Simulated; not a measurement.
For HgSe (P3₂21, No. 154, 6 atoms in the cell; start mp-1018722; a measured phase of this formula has another space group), LDA (plane waves, PAW) gives:

| Quantity | Value |
|---|---|
| lattice constant a | 4.177 Å |
| lattice parameter c | 9.572 Å |

What does PBE-D4 (PAW) give for the same quantities?


- lattice constant a: 4.282 Å (increases by 2.5 %)
- lattice parameter c: 9.774 Å (rises by 2.1 %)

Changes are worked out from the printed values.

Unless a cell is named, each level is at its own relaxed cell (LDA 24.10, PBE-D4 25.86 Å³/atom).

Levels without +SOC leave out spin–orbit coupling, which shifts energies and cells of such heavy elements.

Caveats: the relaxation could not lower the start's symmetry, so the cell can be a saddle point above a distorted one (LDA, PBE-D4). The program's density-functional and Hartree–Fock values are scalar-relativistic unless marked +SOC, with PAW data made under PBE.

A start named mp-… is a Materials Project structure, which need not be a measured phase.
